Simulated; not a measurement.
Consider these faces of MgB2, relaxed from ideal cuts in 1x1 cells: (10-10), (11-20), (20-21). The slabs are stoichiometric, with the same termination on both sides. The (10-10) slab is cut between two adjacent B planes, so each outermost B atom keeps one B neighbour; (11-20) ends on planes holding both B and Mg. Other terminations are not considered.

Level of theory: PBE (plane waves to 420 eV, PAW).

Problem. Rank these by surface energy (lowest first), as PBE gives it.

Solution. (11-20) (2.40 J/m²), (20-21) (2.85 J/m²), (10-10) (3.97 J/m²)
